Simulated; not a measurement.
Surface energy of the Al(110) slab, the mean of its two faces: levels of theory

Subject: the surface energy of the Al(110) slab, the mean of its two faces. Reaction: 15 Al (fcc) → cell A.

A: a slab of Al (fcc, Fm-3m) cut along (110), 15 atoms, rectangular cell of 4.04 × 2.86 Å (11.5 Å²), symmetry Pmmm within 0.02 Å, 19.8 Å thick under 16 Å of vacuum, in-plane vectors held at the crystal's; planes from bottom to top: Al × 15; all atoms within 0.5 Å of the crystal's sites, in a cell too small to show a reconstruction; spin state with PBE: run without spin.

The program with PAW potentials; structures come from PBE relaxations, nuclei static, no net charge. The program runs with its default PAW set. Other levels take these structures. The lattices are those relaxed with PBE, so at other levels the solids can be strained, which adds to the spread. A dispersion term (D3(BJ), or D4 for r2SCAN) was computed beside these levels and is taken off wherever the name lacks it.

```json
[
 {"Method": "PBE", "value (J/m²)": "1.00"},
 {"Method": "PBE+D3(BJ)", "value (J/m²)": "1.38"},
 {"Method": "LDA", "value (J/m²)": "1.16"},
 {"Method": "PBEsol", "value (J/m²)": "1.15"},
 {"Method": "RPBE", "value (J/m²)": "…"},
 {"Method": "r2SCAN+D4", "value (J/m²)": "1.26"}
]
```

Q: What belongs in the gaps?

A: 
- RPBE, value (J/m²): 0.91

The levels shown span 0.47 J/m², from RPBE (0.91) to PBE+D3(BJ) (1.38).

Rough cost of one single point on cell A, against PBEsol's on the same shared machine and with each level's own mesh and cutoff: r2SCAN within a factor of 2.
